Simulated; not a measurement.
System: Ir vacancy in NbIr3 (Pm-3m) (neutral cell). All values below come from PBE, PAW (plane waves to 420 eV).

Cell of 32 host sites held at the relaxed PBE lattice; a 2×2×2 k-point mesh shifted by half a step; Fermi-Dirac width 0.10 eV, spin-restricted; finite-size errors left in. Static, classical nuclei. Spin-orbit coupling is left out. Forms of the defect that were not tried may lie lower.

Barriers: single points on a 4×4×4 k-point mesh shifted by half a step at the bands' geometries (they differ from the bands' own by up to 0.16 eV, and are uncertain by about as much).

Relaxed starting cell (atoms counted from 1):

```yaml
crystal:
  lattice:
    - [7.84346, 0.00000, 0.00000]
    - [0.00000, 7.84346, 0.00000]
    - [0.00000, 0.00000, 7.84346]
  atoms:
    - { symbol: Nb, position: [0.00544, 0.00701, 0.00178] }
    - { symbol: Nb, position: [0.99772, 0.99928, 0.50173] }
    - { symbol: Nb, position: [0.00542, 0.49409, 0.00171] }
    - { symbol: Nb, position: [0.99770, 0.50179, 0.50177] }
    - { symbol: Nb, position: [0.49249, 0.00701, 0.00171] }
    - { symbol: Nb, position: [0.50023, 0.99926, 0.50178] }
    - { symbol: Nb, position: [0.49252, 0.49407, 0.00177] }
    - { symbol: Nb, position: [0.50022, 0.50180, 0.50172] }
    - { symbol: Ir, position: [0.24900, 0.25052, 0.50176] }
    - { symbol: Ir, position: [0.24897, 0.75051, 0.00176] }
    - { symbol: Ir, position: [0.24899, 0.75051, 0.50175] }
    - { symbol: Ir, position: [0.74898, 0.25052, 0.00173] }
    - { symbol: Ir, position: [0.74896, 0.25052, 0.50174] }
    - { symbol: Ir, position: [0.74898, 0.75054, 0.00177] }
    - { symbol: Ir, position: [0.74899, 0.75049, 0.50174] }
    - { symbol: Ir, position: [0.99957, 0.25054, 0.25296] }
    - { symbol: Ir, position: [0.99958, 0.25053, 0.75053] }
    - { symbol: Ir, position: [0.99818, 0.75056, 0.25068] }
    - { symbol: Ir, position: [0.99819, 0.75056, 0.75283] }
    - { symbol: Ir, position: [0.49836, 0.25052, 0.25297] }
    - { symbol: Ir, position: [0.49836, 0.25055, 0.75055] }
    - { symbol: Ir, position: [0.49975, 0.75052, 0.25067] }
    - { symbol: Ir, position: [0.49974, 0.75052, 0.75283] }
    - { symbol: Ir, position: [0.24899, 0.00115, 0.25293] }
    - { symbol: Ir, position: [0.24896, 0.00116, 0.75055] }
    - { symbol: Ir, position: [0.24896, 0.49992, 0.25296] }
    - { symbol: Ir, position: [0.24898, 0.49992, 0.75050] }
    - { symbol: Ir, position: [0.74897, 0.99975, 0.25064] }
    - { symbol: Ir, position: [0.74897, 0.99974, 0.75280] }
    - { symbol: Ir, position: [0.74896, 0.50133, 0.25065] }
    - { symbol: Ir, position: [0.74896, 0.50134, 0.75282] }
```

End state 1 differs by these moves (Å; atoms that move under 0.08 Å are left out):

```tsv
atom	element	Δx	Δy	Δz
21	Ir	-1.96	0.00	1.96
```

Task: Predict the forward and backward barriers to end state 1 from PBE, PAW.

Result: forward 2.81 eV, backward 2.81 eV; at the saddle point atom 21 has neighbours 2 Ir at 2.54, 2 Ir at 3.03, 2 Ir at 3.10; 2 Nb at 2.56 Å. The saddle point's order was not checked, and it lies on a symmetry element of the cell, where a band can be held.

End state 2 differs by these moves (Å; atoms that move under 0.08 Å are left out):

| atom | element | Δx | Δy | Δz |
|---|---|---|---|---|
| 1 | Nb | 1.64 | 1.64 | 0.00 |
| 3 | Nb | -0.11 | 0.14 | 0.00 |
| 5 | Nb | 0.14 | -0.11 | 0.00 |
| 7 | Nb | 0.08 | 0.08 | 0.00 |

Task: What is the computed forward and backward barriers to end state 2 (PBE, PAW)?

Result: forward 2.15 eV, backward 0.88 eV; at the saddle point atom 1 has neighbours 4 Ir at 2.52, 2 Ir at 3.12; 2 Nb at 3.10 Å. The saddle point's order was not checked, and it lies on a symmetry element of the cell, where a band can be held.
